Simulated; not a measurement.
Surface energy of the (20-23) surface of hcp Os in its 1x1 cell, outermost plane spacing 0.15 Å in the ideal cut, worked from total energies, which count from the potentials' own zero.

Computed with RPBE, at the PBE geometry (plane waves to 420 eV, PAW).

Set-up: 24 atoms, 10.3 Å thick at the start (thin: gaps and levels are the slab's own); mesh 14x4x1; 0.1 eV smearing; dipole correction on; single point; on the structure that PBE left under its start's symmetry; no spin, no spin-orbit, no U.

```csv
quantity,value
"slab, Os24",-273531.7027 eV
"bulk cell, Os2, on the slab's in-plane mesh",-22795.4239 eV
area of one face,31.011 Å²
```

Q: What surface energy follows, as the mean over the slab's two faces?

A: the slab holds N = 12 bulk cells, so E(slab) − N·E(bulk) = 13.384 eV. Divided by 2A = 62.02 Å² this is 215.8 meV/Å², and with 1 eV/Å² = 16.02 J/m², γ = 3.46 J/m².
